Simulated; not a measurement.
Zinc-blende KH (model structure) was calculated with PBE (PAW).

Numerical settings: plane-wave cutoff 500 eV, 10×10×10 k mesh, gaussian smearing 0.02 eV, scalar-relativistic PAW data made under PBE.

Cell (relaxed at this level):

```cif
data_H4K4
_chemical_formula_sum 'K4 H4'
_space_group_name_H-M_alt 'F-43m'
_space_group_IT_number 216
_space_group_name_Hall 'F -4 2 3'
_cell_length_a 6.20965
_cell_length_b 6.20965
_cell_length_c 6.20965
_cell_angle_alpha 90.000
_cell_angle_beta 90.000
_cell_angle_gamma 90.000
loop_
_atom_site_label
_atom_site_type_symbol
_atom_site_symmetry_multiplicity
_atom_site_Wyckoff_symbol
_atom_site_fract_x
_atom_site_fract_y
_atom_site_fract_z
_atom_site_occupancy
K1 K 4 a 0.00000 0.00000 0.00000 1
H1 H 4 d 0.75000 0.75000 0.75000 1
```
(The calculation used a cell of 2 atoms; values per cell refer to that cell.)

**Question.** What does this level give for the band gap?

**Answer.** 
- band gap = 3.64 eV (on the SCF k mesh)

Note: the relaxation could raise the start's symmetry but not lower it, so the cell can be a saddle point.

Computed values are for the static lattice.

A model structure was made by putting elements into a prototype or built by hand; it is no filed structure, need not be a known phase, and can be a saddle point held by its symmetry.

The program is a code for electronic structure.
